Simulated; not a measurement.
# Ta2N with two functionals, N → Bi

Consider Ta2N in the anti-CdI2 type structure (space group P-3m1, No. 164; a = 3.0749 Å, c = 4.8509 Å).

(Cell as relaxed with PBE-D3(BJ).)

Levels (PAW): PBE-D3(BJ) (420 eV, no SOC); r2SCAN+rVV10 (500 eV, no spin-orbit coupling).

Each level relaxes its own structure.

```csv
base,PBE-D3(BJ),r2SCAN+rVV10
volume per atom,13.24 Å³,13.26 Å³
lattice parameter a,3.075 Å,3.067 Å
band gap,zero,zero
```

It is then changed as follows: every N is replaced by Bi; the structure is relaxed again.

```csv
quantity,PBE-D3(BJ),r2SCAN+rVV10
c/a ratio,1.996,1.962
shortest interatomic distance,2.705 Å,2.709 Å
```

PBE-D3(BJ)'s c/a ratio lies 0.034 above r2SCAN+rVV10's; PBE-D3(BJ)'s shortest interatomic distance lies 0.004 Å below r2SCAN+rVV10's (0.1 %). Neither level is exact; r2SCAN+rVV10 is the comparison here, not a measurement.

Whether these cells are dynamically stable was not tested. As relaxed here, Ta2Bi is a hypothetical phase, not in the database extracts checked. The final runs are not spin-polarised. An odd electron count without spin: Ta2Bi and Ta2N. Ta2Bi changed shape or symmetry markedly on relaxing and may have left the parent's structure type.
